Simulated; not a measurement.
**A computed series for ZnGeP2: pressure series**

The parent structure is ZnGeP₂ in the chalcopyrite structure (space group I-42d, No. 122; a = 5.4242 Å, c = 10.7095 Å).

Cell and atoms are relaxed at each pressure.

Method: plane-wave PAW DFT at the PBEsol level (unnamed code 420 eV), no spin-orbit coupling.

Notes on the quantities. enthalpy: H = E + PV relative to the base's energy.

```csv
variant,band gap,smallest direct gap,enthalpy,lattice parameter a
base,1.07 eV,1.24 eV,–,5.424 Å
pressure −1 GPa,1.09 eV,1.27 eV,-0.12 eV/atom,5.446 Å
pressure 0.9 GPa,…,…,+0.11 eV/atom,…
pressure 2.1 GPa,1.03 eV,1.19 eV,+0.26 eV/atom,5.381 Å
pressure 4.5 GPa,0.99 eV,1.13 eV,+0.54 eV/atom,5.337 Å
pressure 9 GPa,0.92 eV,1.03 eV,+1.06 eV/atom,5.267 Å
pressure 15 GPa,0.83 eV,0.91 eV,+1.72 eV/atom,5.189 Å
pressure 22.5 GPa,0.72 eV,0.78 eV,+2.50 eV/atom,5.109 Å
pressure 30 GPa,0.63 eV,0.66 eV,+3.26 eV/atom,5.043 Å
```

**Question.** What belongs in the blanks?

**Answer.** 
- pressure 0.9 GPa, band gap: 1.05 eV
- pressure 0.9 GPa, smallest direct gap: 1.22 eV
- pressure 0.9 GPa, lattice parameter a: 5.405 Å

Load acts through the strain it causes; cell and atoms are relaxed under it. No phonon test of stability was made. Competing high-pressure phases were not computed.
